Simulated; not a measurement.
Starting geometry of a relaxation of a model of amorphous In$_{24}$O$_{38}$Ge, as a machine-learned potential (CHGNet) left it. It is a model cell: composition and starting density were chosen by hand, and all elements were melted together.

```xyz
63
Lattice="9.6316 0.0000 0.0000 0.0000 9.6316 0.0000 0.0000 0.0000 9.6316" Properties=species:S:1:pos:R:3 pbc="T T T"
In     5.7604     3.9107     8.9302
In     7.0144     3.3671     6.0198
In     1.7751     0.2333     3.2613
In     0.7733     3.5882     2.2998
In     3.2860     9.0507     6.0197
In     8.7695     1.6067     8.3678
In     1.8103     6.1835     5.1490
In     3.2902     7.0740     8.6445
In     3.7167     5.0543     1.7829
In     2.2667     1.0358     9.3094
In     5.8247     0.3758     8.5132
In     3.8888     3.0885     4.4809
In     8.3209     7.8458     3.9794
In     2.9073     4.1280     7.5611
In     7.0764     7.2929     0.1656
In     4.7917     1.7011     1.6691
In     4.2303     8.1072     2.3344
In     0.6189     6.7717     1.5479
In     5.3991     6.1318     5.4519
In     6.9092     4.8828     2.6811
In     8.3528     1.1682     2.2020
In     0.8918     2.2782     5.7796
In     9.3861     5.0910     8.4281
In     9.6168     8.3230     7.4558
O      5.5559     3.7417     1.4363
O      2.7564     6.9982     1.1407
O      9.5297     0.6383     6.6619
O      1.3310     5.5056     3.1799
O      7.2766     5.3866     8.8039
O      0.2474     1.4643     0.5099
O      4.4130     5.0800     3.8660
O      7.7242     0.3242     4.1107
O      3.7157     6.9633     6.4219
O      2.2128     4.0053     5.4899
O      3.0333     0.2236     1.4984
O      4.8536     0.2420     3.3493
O      6.2674     7.9208     4.6358
O      8.1221     6.6219     2.1576
O      0.8496     4.7559     0.5598
O      3.9092     5.0244     9.1871
O      2.1951     8.8930     7.9570
O      5.5111     6.5301     1.8035
O      9.3447     7.1656     9.2223
O      5.0514     4.2152     6.7480
O      7.7624     9.1048     8.4407
O      1.5920     5.8592     7.4918
O      0.0912     8.7695     2.5344
O      5.8648     2.2003     4.6718
O      8.9811     3.4979     6.9216
O      6.6016     0.7390     1.0649
O      6.7988     2.2919     7.9543
O      0.5004     1.8989     3.6069
O      4.3101     1.8208     9.1628
O      8.2854     3.3278     2.2719
O      9.6192     7.2892     5.5811
O      2.7074     1.2354     5.0768
O      5.1363     8.0953     9.1523
O      5.2502     0.1236     6.3614
O      3.0327     3.0312     2.4109
O      2.7343     8.0890     4.1146
O      1.7543     2.4355     7.8483
O      7.1733     5.1220     4.8191
Ge     6.0357     0.2497     4.7120
```

Calculation: PBE, scalar-relativistic without spin-orbit coupling (plane waves to 420 eV, PAW). Sampling: the zone centre alone; Fermi-Dirac width 0.02 eV; no spin polarisation. The cell may change its shape at fixed volume.

Cut-offs for bonds: In-In 3.12 Å, In-O 2.60 Å, In-Ge 2.88 Å, O-O 1.58 Å, O-Ge 2.23 Å, Ge-Ge 2.81 Å. Two cations that share two anions don't count as bonded, nor two that share one unless they lie closer than In-In 3.04 Å, In-Ge 2.80 Å, Ge-Ge 2.57 Å.

Problem. What does the relaxation do?

Solution. The energy falls by 16 meV/atom in 21 steps, and the largest force component goes from 0.25 to 0.018 eV/Å. The calculation finished and met its thresholds. Stress components of up to 1.1 GPa stay. Mean coordination at one set of cut-offs (metal atoms count anions alone where O, N, F or Cl are present): In 5.42 to 5.38, O 3.55 to 3.53, Ge 5.00 to 5.00.

Problem. How do the atoms move (Å, apart from the cell's own change and a common shift)?

Solution. 
```csv
atom,dx,dy,dz
O31,-0.68,0.07,0.42
O42,-0.23,-0.14,0.74
O33,0.56,0.23,0.25
In6,0.27,0.58,0.07
In19,-0.11,0.30,-0.49
O44,-0.26,-0.44,0.06
O45,-0.19,-0.31,-0.20
O57,0.01,-0.01,0.41
In23,0.02,0.17,-0.34
In17,0.10,0.07,-0.33
O34,-0.23,-0.23,0.07
O37,0.22,0.16,0.13
O62,-0.28,-0.07,-0.03
O28,-0.25,-0.12,-0.08
O39,-0.05,-0.10,-0.26
In12,-0.10,-0.05,0.26
O27,-0.17,0.16,0.14
In15,0.10,-0.01,-0.24
O58,0.06,0.26,-0.01
O46,0.19,0.01,-0.17
In4,0.09,-0.12,-0.18
In11,0.18,0.12,0.04
In14,-0.12,-0.12,0.13
In3,0.00,-0.21,0.04
In20,0.18,0.05,-0.10
O49,-0.06,0.11,-0.17
O51,0.15,0.09,0.10
O43,0.07,-0.03,-0.19
In24,-0.07,0.18,-0.06
O38,-0.09,0.05,-0.17
O48,-0.05,0.03,-0.19
In2,-0.19,0.03,0.00
O47,0.06,-0.17,-0.07
In9,0.00,0.01,0.19
O53,0.00,-0.17,0.07
In5,0.16,-0.03,0.07
O60,0.03,-0.12,0.14
O50,0.09,0.15,0.02
O61,-0.11,-0.04,0.13
In22,-0.04,-0.15,-0.05
In16,0.07,0.09,0.12
O30,0.08,0.08,0.12
In21,0.04,0.15,0.04
In7,0.04,-0.10,-0.12
O52,0.04,-0.12,-0.09
O54,0.11,0.07,-0.07
O56,-0.02,-0.14,0.05
In18,0.00,-0.10,-0.11
In13,0.06,0.10,-0.09
In10,0.05,-0.12,-0.01
O36,0.06,-0.08,-0.09
O29,-0.03,-0.03,-0.12
O32,0.07,0.10,0.03
O35,-0.08,-0.05,0.06
In8,0.06,-0.08,-0.03
O25,0.03,0.05,0.08
O59,0.08,0.04,0.05
Ge63,0.07,0.04,-0.03
O26,-0.02,-0.08,0.00
O40,0.00,-0.03,0.08
O55,0.04,0.04,-0.03
O41,0.00,-0.06,-0.02
In1,-0.01,0.04,0.02
```
